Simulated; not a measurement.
O on the 1x1 (0001) surface of hcp Sc, one in a 2x2 cell, started at the site 'hollow Sc-Sc-Sc over Sc at depth 2.5 Å'

Method: PBE (plane waves to 420 eV, PAW).

Model: 17-atom slab, 7.6 Å thick at the start under the adsorbate (thin: gaps and levels are the slab's own), 5x5x1 mesh, Fermi-Dirac 0.1 eV, dipole correction, 8 atoms held, the rest relaxed; symmetry of the start imposed; no spin, no spin-orbit, no U, no dispersion correction. At the end it is bonded to 3 Sc. In PBE it is, or lies within 0.03 eV of, the lowest of the starts that converged.

* **adsorption energy against ½ O2(g)**: -6.25 eV
* **work function of the top face**: 3.53 eV
* **change of the work function**: -0.051 eV
* **change of the step from the bottom to the top vacuum level, against the clean slab**: -0.052 eV
* **energy released by relaxation**: 1.92 eV
* **height of the binding atom over the mean of the host atoms within 0.3 Å of the top one**: 0.665 Å
* **nearest host atoms of the binding atom**: Sc at 2.01 Å, Sc at 2.01 Å, Sc at 2.01 Å
* **largest move of a host atom**: 0.12 Å
* **cost**: very roughly 3 core-minutes

A negative adsorption energy means that the adsorbate is more stable on the surface than in its reference.
